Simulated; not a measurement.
System: YN (model structure, started from the alpha GeTe type, Fm-3m, No. 225, 2 atoms in the cell). Method: PBE0 (PAW).

Run with plane-wave cutoff 500 eV, 10×10×10 k mesh, Fermi–Dirac smearing 0.05 eV, scalar-relativistic PAW data made under PBE.

Cell (relaxed with r²SCAN):

```cif
data_N4Y4
_chemical_formula_sum 'Y4 N4'
_space_group_name_H-M_alt 'Fm-3m'
_space_group_IT_number 225
_space_group_name_Hall '-F 4 2 3'
_cell_length_a 4.89559
_cell_length_b 4.89559
_cell_length_c 4.89559
_cell_angle_alpha 90.000
_cell_angle_beta 90.000
_cell_angle_gamma 90.000
loop_
_atom_site_label
_atom_site_type_symbol
_atom_site_symmetry_multiplicity
_atom_site_Wyckoff_symbol
_atom_site_fract_x
_atom_site_fract_y
_atom_site_fract_z
_atom_site_occupancy
Y1 Y 4 b 0.50000 0.50000 0.50000 1
N1 N 4 a 0.00000 0.00000 0.00000 1
```
(The calculation used a cell of 2 atoms; values per cell refer to that cell.)

### Question
Give the computed band gap.

### Answer

* **band gap**: 1.74 eV (on the SCF k mesh)

Note: exact exchange on metals is sensitive to the k mesh and can open a false gap; cell and atoms aren't relaxed at this level (pressure -1.3 GPa).

Spin–orbit coupling is not included.

Static lattice: no zero-point or thermal effects.

A model structure was made by putting elements into a prototype or built by hand; here it ended with the formula and space group of a phase in our tables.
